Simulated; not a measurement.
```
CELL_PARAMETERS angstrom
      5.98811     0.00000     0.00000
      0.00000     5.98811     0.00000
      0.00000     0.00000    47.46716
ATOMIC_POSITIONS crystal
  Cs 0.00000 0.00000 0.00423
  Cl 0.50000 0.50000 0.99481
  Pb 0.50000 0.50000 0.05831
  Cl 0.50000 0.00000 0.05502
  Cl 0.00000 0.50000 0.05502
  Cs 0.00000 0.00000 0.12648
  Cl 0.50000 0.50000 0.11557
  Pb 0.50000 0.50000 0.17777
  Cl 0.50000 0.00000 0.17398
  Cl 0.00000 0.50000 0.17398
  Cs 0.00000 0.00000 0.24801
  Cl 0.50000 0.50000 0.23584
  Pb 0.50000 0.50000 0.29783
  Cl 0.50000 0.00000 0.29421
  Cl 0.00000 0.50000 0.29421
  Cs 0.00000 0.00000 0.36840
  Cl 0.50000 0.50000 0.35611
  Pb 0.50000 0.50000 0.41792
  Cl 0.50000 0.00000 0.41403
  Cl 0.00000 0.50000 0.41403
  Cs 0.00000 0.00000 0.48958
  I  0.50000 0.50000 0.48379
  Ge 0.50000 0.50000 0.55490
  I  0.50000 0.00000 0.54948
  I  0.00000 0.50000 0.54948
  Cs 0.00000 0.00000 0.61511
  I  0.50000 0.50000 0.61356
  Ge 0.50000 0.50000 0.68529
  I  0.50000 0.00000 0.67888
  I  0.00000 0.50000 0.67888
  Cs 0.00000 0.00000 0.74355
  I  0.50000 0.50000 0.74351
  Ge 0.50000 0.50000 0.81515
  I  0.50000 0.00000 0.80865
  I  0.00000 0.50000 0.80865
  Cs 0.00000 0.00000 0.87380
  I  0.50000 0.50000 0.87334
  Ge 0.50000 0.50000 0.94437
  I  0.50000 0.00000 0.93952
  I  0.00000 0.50000 0.93952
```

Values marked by level come from PBE (plane waves to 420 eV, PAW); HSE06 (plane waves to 420 eV, PAW). Geometries and values that name no level are of the first. Scalar-relativistic, without spin–orbit coupling; in lead halides it lowers the lead-derived conduction edge strongly, so gaps given here can be far too wide. Its k-point mesh 4×4×1, Fermi–Dirac width 0.01 eV. HSE06 ran on meshes of its own (3×3×1); its edges and gaps are taken over the mesh and over extra points off it, mostly where PBE has its edges.

Task: This cell holds two materials in layers. Name them, and give its gap.

Result: A (001) superlattice of 4 unit cells of CsPbCl3 and 4 of CsGeI3 (both in the cubic perovskite type), in-plane lattice that of CsGeI3; the cell holds Cs8Cl12Pb4I12Ge4 (CsPbCl3 and CsGeI3 held in this type, which need not be the stable form; untilted, as the cell's symmetry holds it, where a distortion can lie lower; ending in P4mm with a mean c/a of 0.99, so no longer cubic).
- strain of bulk CsPbCl3 held on this lattice, in plane and along the normal: +4.45 %, then -1.26 %
- PBE gap of the superlattice over the mesh and listed points off it: 0.90 eV
- band offsets: not given, since the middle of a layer isn't like its bulk (the averaged potential bends, or planes rumple or pair)
- HSE06 gap of the superlattice over the mesh and listed points off it: 1.23 eV
